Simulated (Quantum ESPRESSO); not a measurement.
A self-consistent single point of Os (P1, 4 atoms in the cell) with Quantum ESPRESSO

Computed with LDA (PZ), GBRV 1.5 ultrasoft (LDA) pseudopotentials (plane waves; Quantum ESPRESSO).

Input:

```fortran
&control
    calculation = 'scf',
    prefix = 'os',
    outdir = './work',
    pseudo_dir = './',
    tprnfor = .true.,
    tstress = .true.,
/
&system
    ibrav = 0,
    nat = 4,
    ntyp = 1,
    ecutwfc = 40,
    ecutrho = 320,
    occupations = 'smearing',
    smearing = 'cold',
    degauss = 0.0036749,
/
&electrons
    conv_thr = 1e-10,
/
ATOMIC_SPECIES
Os   190.2300  os_lda_v1.2.uspp.F.UPF
CELL_PARAMETERS bohr
   5.145729906     0.000000000     0.000000000
  -2.572865898     4.456333250     0.000000000
   0.000000000     0.000000000    16.556419701
ATOMIC_POSITIONS angstrom
Os    0.008758539    0.000172148    0.058753144
Os    0.001048361   -0.025312812    4.365561837
Os   -0.055337206    1.598117065    2.187297358
Os    1.407031305    0.785213599    6.530307661
K_POINTS automatic
8 8 3  0 0 0
```

The program printed (abridged):

```
     G-vector sticks info
     --------------------
     sticks:   dense  smooth     PW     G-vecs:    dense   smooth      PW
     Sum         583     295     91                36785    12973    2299

     bravais-lattice index     =            0
     lattice parameter (alat)  =       5.1457  a.u.
     unit-cell volume          =     379.6567 (a.u.)^3
     number of atoms/cell      =            4
     number of atomic types    =            1
     number of electrons       =        64.00
     number of Kohn-Sham states=           38
     kinetic-energy cutoff     =      40.0000  Ry
     charge density cutoff     =     320.0000  Ry
     scf convergence threshold =      1.0E-10
     mixing beta               =       0.7000
     number of iterations used =            8  plain     mixing
     Exchange-correlation= SLA  PZ   NOGX NOGC
                           (   1   1   0   0   0   0   0)

     crystal axes: (cart. coord. in units of alat)
               a(1) = (   1.000000   0.000000   0.000000 )
               a(2) = (  -0.500000   0.866025   0.000000 )
               a(3) = (   0.000000   0.000000   3.217507 )

     reciprocal axes: (cart. coord. in units 2 pi/alat)
               b(1) = (  1.000000  0.577350 -0.000000 )
               b(2) = (  0.000000  1.154700  0.000000 )
               b(3) = (  0.000000 -0.000000  0.310800 )

     ./os_lda_v1.2.uspp.F.UPF
     Pseudo is Ultrasoft + core correction, Zval = 16.0
     Using radial grid of  983 points,  8 beta functions with:
     Q(r) pseudized with  8 coefficients,  rinner =    1.150   1.150   1.150
                                                       1.150   1.150   1.150
                                                       1.150

     atomic species   valence    mass     pseudopotential
     Os               16.00   190.23000     Os( 1.00)

     No symmetry found

   Cartesian axes

     site n.     atom                  positions (alat units)
         1        Os     tau(   1) = (   0.0032165   0.0000632   0.0215766  )
         2        Os     tau(   2) = (   0.0003850  -0.0092959   1.6032159  )
         3        Os     tau(   3) = (  -0.0203221   0.5868951   0.8032666  )
         4        Os     tau(   4) = (   0.5167204   0.2883631   2.3982007  )

     number of k points=    98  Marzari-Vanderbilt smearing, width (Ry)=  0.0037
                       cart. coord. in units 2pi/alat
        k(    1) = (   0.0000000   0.0000000   0.0000000), wk =   0.0104167
        k(    2) = (   0.0000000   0.0000000   0.1035999), wk =   0.0208333
        k(    3) = (   0.0000000   0.1443376   0.0000000), wk =   0.0208333
   [... 95 lines left out ...]

     Dense  grid:    36785 G-vectors     FFT dimensions: (  30,  30,  96)

     Smooth grid:    12973 G-vectors     FFT dimensions: (  24,  24,  72)

     Initial potential from superposition of free atoms

     starting charge      61.9999, renormalised to      64.0000

     negative rho (up, down):  6.633E-01 0.000E+00

     Self-consistent Calculation

     iteration #  1     ecut=    40.00 Ry     beta= 0.70
     Davidson diagonalization with overlap
     ethr =  1.00E-02,  avg # of iterations =  2.0

     negative rho (up, down):  6.707E-01 0.000E+00

     total energy              =    -794.87200199 Ry
     estimated scf accuracy    <       0.74882107 Ry

     iteration #  2     ecut=    40.00 Ry     beta= 0.70
     Davidson diagonalization with overlap
     ethr =  1.17E-03,  avg # of iterations =  2.0

     negative rho (up, down):  6.634E-01 0.000E+00

     total energy              =    -795.02635549 Ry
     estimated scf accuracy    <       0.15182711 Ry

     iteration #  3     ecut=    40.00 Ry     beta= 0.70
     Davidson diagonalization with overlap
     ethr =  2.37E-04,  avg # of iterations =  6.1

     negative rho (up, down):  6.623E-01 0.000E+00

     total energy              =    -794.70358505 Ry
     estimated scf accuracy    <       8.87889408 Ry

   [... 9 blocks of this kind left out ...]

     iteration # 13     ecut=    40.00 Ry     beta= 0.70
     Davidson diagonalization with overlap
     ethr =  7.82E-13,  avg # of iterations =  4.1

     negative rho (up, down):  6.606E-01 0.000E+00

     total energy              =    -795.09736210 Ry
     estimated scf accuracy    <          1.0E-09 Ry

     iteration # 14     ecut=    40.00 Ry     beta= 0.70
     Davidson diagonalization with overlap
     ethr =  7.82E-13,  avg # of iterations =  1.4

     negative rho (up, down):  6.606E-01 0.000E+00

     End of self-consistent calculation

          k = 0.0000 0.0000 0.0000 (  1593 PWs)   bands (ev):

   -60.8501 -60.7853 -60.7504 -60.6810 -20.7126 -20.2165 -20.0797 -19.8096
   -19.7901 -19.7110 -19.7047 -19.6657 -19.6566 -19.5925 -19.5765 -19.5736
    14.9816  17.2865  17.4122  18.1211  22.0231  22.4170  22.5487  22.5650
    22.6263  22.6493  22.9019  23.2473  23.2776  23.3875  23.4943  24.8670
    25.2109  25.7799  25.8992  25.9459  26.7655  26.8962

          k = 0.0000 0.0000 0.1036 (  1617 PWs)   bands (ev):

   -60.8488 -60.7906 -60.7452 -60.6822 -20.6549 -20.4137 -19.8644 -19.8060
   -19.7880 -19.7232 -19.7153 -19.6606 -19.6541 -19.6356 -19.5952 -19.5786
    15.3071  16.2372  18.0011  18.1700  22.2679  22.6147  22.6554  22.7215
    22.7385  22.7853  23.0737  23.1055  23.1524  23.2013  23.2951  24.7908
    25.1345  25.4655  25.7023  25.8776  27.0718  27.1634

   [... 96 blocks of this kind left out ...]

     the Fermi energy is    25.9015 ev

!    total energy              =    -795.09736210 Ry
     estimated scf accuracy    <          2.0E-11 Ry
     smearing contrib. (-TS)   =      -0.00003719 Ry
     internal energy E=F+TS    =    -795.09732491 Ry

     The total energy is F=E-TS. E is the sum of the following terms:
     one-electron contribution =     -87.92721936 Ry
     hartree contribution      =      89.69228961 Ry
     xc contribution           =    -149.14668550 Ry
     ewald contribution        =    -647.71570965 Ry

     convergence has been achieved in  14 iterations

     negative rho (up, down):  6.606E-01 0.000E+00

     Forces acting on atoms (cartesian axes, Ry/au):

     atom    1 type  1   force =    -0.00690400    0.00396223   -0.04221962
     atom    2 type  1   force =    -0.00190684    0.00842260    0.00612726
     atom    3 type  1   force =     0.02346701   -0.01177632    0.00441029
     atom    4 type  1   force =    -0.01465617   -0.00060852    0.03168207

     Total force =     0.062336     Total SCF correction =     0.000036

     negative rho (up, down):  6.606E-01 0.000E+00
          total   stress  (Ry/bohr**3)                   (kbar)     P=      -91.90
  -0.00068619  -0.00009926  -0.00000114         -100.94      -14.60       -0.17
  -0.00009926  -0.00072671  -0.00000870          -14.60     -106.90       -1.28
  -0.00000114  -0.00000870  -0.00046126           -0.17       -1.28      -67.85

   JOB DONE.
```

The run converged in 14 iterations.

The starting cell was generated: these elements placed on a structure prototype, without a prior relaxation; it need not be a known phase or ordering of this composition. Its atoms were displaced at random from the sites of space group no. 194. Spin polarisation is off. With a pressure of about -9 GPa the cell is away from its equilibrium volume at this level. Forces in this geometry exceed 1 eV/Å.

Cost on one core of a shared machine: roughly 2 min.
